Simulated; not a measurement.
Consider BP in the zinc blende structure (space group F-43m, No. 216).

```xyz
2
Lattice="0.0000 2.2741 2.2741 2.2741 0.0000 2.2741 2.2741 2.2741 0.0000" Properties=species:S:1:pos:R:3 pbc="T T T"
P      3.4112     3.4112     3.4112
B      0.0000     0.0000     0.0000
```

Cartesian axes are those of the cell as printed.

The values are results of DFT with PBE, PAW potentials and a 420 eV plane-wave cutoff, no spin-orbit coupling, earlier PAW set, not measurements.

For the base:

| Quantity | Value |
|---|---|
| Band gap | 1.25 eV |
| Valence-band top at Γ | 0.00, 0.00, 0.00 eV |

The change: tensile biaxial strain of 0.57 % in the plane normal to [001], as in epitaxy on a mismatched substrate; the out-of-plane cell vector and the atoms relax.

### Question
What happens to the band gap and valence-band top at Γ?

### Answer
The band gap falls by 0.11 eV, from 1.25 eV to 1.14 eV; the valence-band top at Γ (three highest levels, from the VBM) goes from 0.00, 0.00, 0.00 eV to 0.00, -0.08, -0.08 eV.

No phonon test of stability was made.
